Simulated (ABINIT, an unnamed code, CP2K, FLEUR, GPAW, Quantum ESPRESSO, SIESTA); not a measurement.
## Be (P-1, 2 atoms in the cell) computed with different codes at matched settings

Self-consistent single point.

```
Be
1.0
    2.26478     0.00000     0.00000
   -1.13239     1.96136     0.00000
    0.00000     0.00000     3.57410
Be
2
Cartesian
 -0.00479   1.31373   2.68179
  1.13718   0.64763   0.89231
```

All programs got the same cell, k-point mesh and kind of occupations (in the unnamed code's words: kpoints.mp_grid.grid = 13 13 8; scf.occupations.method = gaussian; scf.occupations.width = 0.272 eV); potentials, basis and cutoffs are each program's usual ones.

```json
[
 {"code": "Quantum ESPRESSO", "model": "PBE, SSSP 1.1.2 efficiency (PBE) pseudopotentials", "pressure (GPa)": "-0.47", "largest force (eV/Å)": "0.059", "k-points": "677", "cutoff": "40 Ry"},
 {"code": "SIESTA", "model": "GGA PBE, numerical atomic orbitals DZP, PseudoDojo PBE standard norm-conserving potentials (rewritten from UPF to PSML)", "pressure (GPa)": "0.64", "largest force (eV/Å)": "0.072", "k-points": "683", "cutoff": "grid 300 Ry"},
 {"code": "FLEUR", "model": "PBE, all-electron FLAPW (FLEUR), scalar-relativistic valence", "pressure (GPa)": "–", "largest force (eV/Å)": "0.058", "k-points": "677", "cutoff": "Kmax 4.1 1/bohr"},
 {"code": "ABINIT", "model": "PBE, PAW (JTH v2.0 PBE PAW)", "pressure (GPa)": "-0.53", "largest force (eV/Å)": "0.059", "k-points": "677", "cutoff": "544 eV"},
 {"code": "unnamed code", "model": "PBE, default PAW files", "pressure (GPa)": "-0.45", "largest force (eV/Å)": "0.058", "k-points": "677", "cutoff": "default"},
 {"code": "GPAW", "model": "PBE, GPAW PAW datasets PBE (gpaw-data 1.0.1)", "pressure (GPa)": "1.19", "largest force (eV/Å)": "0.059", "k-points": "677", "cutoff": "800 eV"},
 {"code": "CP2K", "model": "PBE, GPW, DZVP-MOLOPT-SR-GTH basis, GTH-PBE potentials (GTH_POTENTIALS)", "pressure (GPa)": "-0.46", "largest force (eV/Å)": "0.063", "k-points": "677", "cutoff": "grid 600 Ry"}
]
```

A dash marks a value that a program does not give, or that is left out as unsure.

The spread over the programs that give each value: pressure within 1.72 GPa; largest force within 0.014 eV/Å.

The starting cell comes from a database of computed structures (which also holds hypothetical and non-ambient phases and stackings), without a prior relaxation at this level. Its atoms were displaced at random from the sites of space group no. 194.

Question: Why do the programs differ, and what cannot be compared?

Answer: Differences of this kind can come from the potentials, where these differ, and from what each basis and cutoff leave unconverged. The valence holds different numbers of electrons (Quantum ESPRESSO 8, SIESTA 8, FLEUR 4, ABINIT 8, the unnamed code 4, GPAW 4, CP2K 8). The zero of total energies and Fermi levels follows the potentials and each program's conventions, so they are not compared here. SIESTA and CP2K use small atom-centred bases, whose incompleteness enters pressures, forces and empty levels differently from a plane-wave cutoff. FLEUR treats all electrons, but the usual bases taken here (sphere radii, linearisation, local orbitals, empty states) were not tested for convergence, so the values are no reference for the others. The unnamed code's pressure is given at a fixed set of plane waves, as the other plane-wave codes print theirs; with its correction for the finite basis it is -0.41 GPa. The programs reduce the same mesh by symmetry to different extents, which changes the work and not the result. In the pressure, SIESTA (by 1.10) and GPAW (by 1.65) lie more than 1 GPa from the median of the plane-wave programs.

Left out of this page: Elk (not drawn, or without a comparable value).

Keys are those of the unnamed code.
